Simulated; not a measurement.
Neutral vacancies and substitutions in the top plane and in the middle of a thin slab of the 1x1 (0001) surface of hcp Ru, one in a 3x3 cell. Formation energies count from the elements' reference phases (gases for N, O, F, Cl, S8 for S). A negative difference means that the defect prefers the surface.

Computed with PBE (plane waves to 420 eV, PAW).

| defect | at the surface (eV) | in the middle (eV) | surface − middle (eV) |
|---|---|---|---|
| Ag on Ru | ? | 2.02 | ? |
| Al on Ru | -1.83 | -0.76 | -1.06 |
| Co on Ru | 0.13 | 0.38 | -0.25 |
| Cu on Ru | -0.08 | 0.89 | -0.97 |
| Mn on Ru | ? | -0.15 | ? |
| Mo on Ru | -0.20 | -0.51 | 0.31 |
| Ni on Ru | -0.10 | 0.40 | -0.51 |
| Pt on Ru | -0.80 | 0.20 | -1.00 |
| Sn on Ru | ? | 0.93 | ? |
| Ta on Ru | ? | -1.02 | ? |
| Ti on Ru | -1.41 | -1.40 | -0.01 |
| W on Ru | -0.12 | -0.54 | 0.42 |
| Ru vacancy | 1.55 | 2.51 | -0.96 |

### Question
Fill in the missing entries.

### Answer

- Ag on Ru, at the surface (eV): 0.05
- Ag on Ru, surface − middle (eV): -1.98
- Mn on Ru, at the surface (eV): -0.27
- Mn on Ru, surface − middle (eV): -0.12
- Sn on Ru, at the surface (eV): -1.94
- Sn on Ru, surface − middle (eV): -2.87
- Ta on Ru, at the surface (eV): -0.96
- Ta on Ru, surface − middle (eV): 0.06
